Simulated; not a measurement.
```
CELL_PARAMETERS angstrom
      3.39204     0.00000     0.00000
     -1.69602     2.93759     0.00000
      0.00000     0.00000    33.45497
ATOMIC_POSITIONS crystal
  B  0.00000 0.00000 0.00007
  As 0.00000 0.00000 0.06279
  B  0.66667 0.33333 0.08372
  As 0.66667 0.33333 0.14586
  B  0.33333 0.66667 0.16664
  As 0.33333 0.66667 0.22882
  B  0.00000 0.00000 0.24966
  As 0.00000 0.00000 0.31243
  B  0.33333 0.66667 0.33340
  As 0.33333 0.66667 0.39612
  B  0.00000 0.00000 0.41705
  As 0.00000 0.00000 0.47919
  B  0.66667 0.33333 0.49998
  As 0.66667 0.33333 0.56215
  B  0.33333 0.66667 0.58300
  As 0.33333 0.66667 0.64577
  B  0.66667 0.33333 0.66674
  As 0.66667 0.33333 0.72946
  B  0.33333 0.66667 0.75039
  As 0.33333 0.66667 0.81253
  B  0.00000 0.00000 0.83331
  As 0.00000 0.00000 0.89549
  B  0.66667 0.33333 0.91633
  As 0.66667 0.33333 0.97910
```

Computed with PBE (plane waves to 420 eV, PAW). Spin–orbit coupling is left out; PBE gaps are too small against experiment. Its k-point mesh 9×9×1, Fermi–Dirac width 0.01 eV.

Q: Which polytype is this, and how does it compare with the cubic form?

A: BAs 12R (hcch), stacking ACBABACBCBAC, hexagonality 50 %, space group R3m (a stacking that need not occur in nature); +3.3 meV/atom against 3C, layer spacing over a = 0.8219 (ideal 0.8165), PBE gap 1.22 eV.
